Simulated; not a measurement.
Step by step: formation energy of the neutral Cu_i in P (black phosphorus, Cmce)

This concerns the formation energy of the neutral Cu_i in P (black phosphorus, Cmce). Reaction: 96 P (black phosphorus) + Cu (fcc) → cell A.

A: a supercell of 96 sites of P (black phosphorus, Cmce) with Cu off the lattice sites (4 P at 2.20–2.29 Å); an odd number of electrons; spin state with PBE: no moments.

Setting: static, neutral cells (PAW) whose structures rest at the PBE+D3(BJ) level. The program runs with its PAW set soft_1. Other levels take these structures. The lattices are those relaxed with PBE+D3(BJ), so at other levels the solids can be strained. Larger cells are relaxed from a start prepared with the learned potential CHGNet, on a coarser mesh till forces fall under 0.03 eV/Å, which some starts already meet. A dispersion term (D3(BJ), or D4 for r2SCAN) was computed beside these levels and is taken off wherever the name lacks it. Space groups of crystals are read within 0.01 Å. Mesh and cell size may move defect energies by 0.1 eV or more.

Total energies of the cells in eV, at zero smearing width. They compare only within one column; the weights balance every element.

```
cell                  atoms  weight           PBE
--------------------  -----  ------  ------------
A: P:Cu_i                97      +1  -79165.74763
P (black phosphorus)     96      −1  -72541.38973
Cu (fcc)                  1      −1   -6625.16698
```

PBE: (-79165.74763) − (-72541.38973) − (-6625.16698) = 0.809 eV.

What follows from the PBE value: With the reservoirs of the reaction as written, and without entropy terms or charged states, the share of sites that hold the defect in equilibrium is exp(−0.81 eV/k_BT) = 8.3×10^-5 at 1000 K.
